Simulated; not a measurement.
Base system: FeB4 (space group Pnnm, No. 58; a = 4.465 Å, b = 5.261 Å, c = 2.989 Å; non-magnetic). Axes: x, y, z lie along a, b, c of the conventional cell.

Level of theory: DFT with PBEsol, PAW potentials and a 420 eV plane-wave cutoff, no spin-orbit coupling.

Before the change:

- Pressure = 0.0 GPa
- Volume per atom = 7.02 Å³
- Band gap = zero

Modification: biaxial strain −2.65 %, plane normal [001], relaxed out of plane (Cartesian); in-plane vectors clamped, the third vector and the atoms free.

**Question.** What does the calculation give for the pressure after the change?

**Answer.** The pressure (mean of the normal stresses, compression positive) goes from zero to 12.7 GPa.

**Question.** Predict the new volume per atom.

**Answer.** The volume per atom decreases by 0.24 Å³, from 7.02 Å³ to 6.78 Å³.

**Question.** Estimate the effect on the band gap.

**Answer.** The band gap remains zero.

Whether these cells are dynamically stable was not tested. Starting moments died away, wholly or in part, for the base; another magnetic solution may exist. All final runs are without spin polarisation.
